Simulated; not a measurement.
Consider PbSe in the rock salt structure (space group Fm-3m, No. 225; a = 6.218 Å). Axes: x, y, z lie along the cube axes.

Level of theory: Kohn–Sham DFT with the PBE functional, run with PAW and 420 eV plane waves, no spin-orbit coupling.

Now apply this change: tensor shear ε_yz = +2.21 % (engineering shear γ = 0.0442), atoms relaxed at fixed cell.

Predict the stress tensor and what it implies for the stiffness.

Stress of the strained cell less that of the base (GPa, compression positive):
```
  -0.03    0.00    0.00
   0.00    0.01   -0.76
   0.00   -0.76    0.01
```

Then −Δσ/γ with γ = 2ε = 0.0442 gives secant stiffness values (nonlinear terms included at this strain): C44 ≈ 17 GPa.

Stability against distortions was not tested.
